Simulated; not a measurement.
Take YN in the rock salt structure (space group Fm-3m, No. 225; a = 4.896 Å) as the base. Axes: x, y, z lie along the cube axes.

Calculations: unnamed code, r2SCAN, PAW, cutoff 500 eV, scalar-relativistic without spin-orbit coupling.

One thing is altered: a pure shear with ε_xy = ε_yx = -0.0258, atoms relaxed at fixed cell.

Predict the stress tensor and what it implies for the stiffness.

Stress of the strained cell less that of the base (GPa, compression positive):
```
   0.16    6.80    0.00
   6.80    0.16    0.00
   0.00    0.00   -0.26
```

Then −Δσ/γ with γ = 2ε = -0.0516 gives secant stiffness values (nonlinear terms included at this strain): C66 ≈ 132 GPa.

As a check, the harmonic strain energy −½ V₀ Δσ:ε is 16 meV/atom; the computed energy rise is 16 meV/atom.

Stability against distortions was not tested.
